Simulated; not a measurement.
**MgF2 (Pa-3, No. 205, 12 atoms in the cell; start mp-1746; a measured phase of this formula has another space group)**

These are PBE0 (PAW) values and carry that method's errors.

Settings: plane-wave cutoff 460 eV, 4×4×4 k mesh, Fermi–Dirac smearing 0.01 eV, scalar-relativistic PAW data made under PBE.

Cell (relaxed with PBEsol):

MgF2 is taken in the cubic space group Pa-3 (No. 205), Pearson symbol cP12. Lattice parameters: a = 4.9536 Å, b = 4.9536 Å, c = 4.9536 Å, α = 90.00°, β = 90.00°, γ = 90.00°. Mg on 4a is surrounded by 6 F at 2.023 Å (octahedral). F on 8c is coordinated by 3 Mg at 2.023 Å (trigonal planar). (Neighbours: up to the widest gap in distance over summed covalent radii, below 1.35, at either atom; cation-cation and far metal-metal contacts left out.)

For MgF2 (Pa-3, No. 205, 12 atoms in the cell; start mp-1746; a measured phase of this formula has another space group), the band gap is 10.07 eV (on the SCF k mesh) (direct).

Cost on a shared machine: roughly 80 core-seconds.

A start named mp-… is a Materials Project structure, which need not be a measured phase.
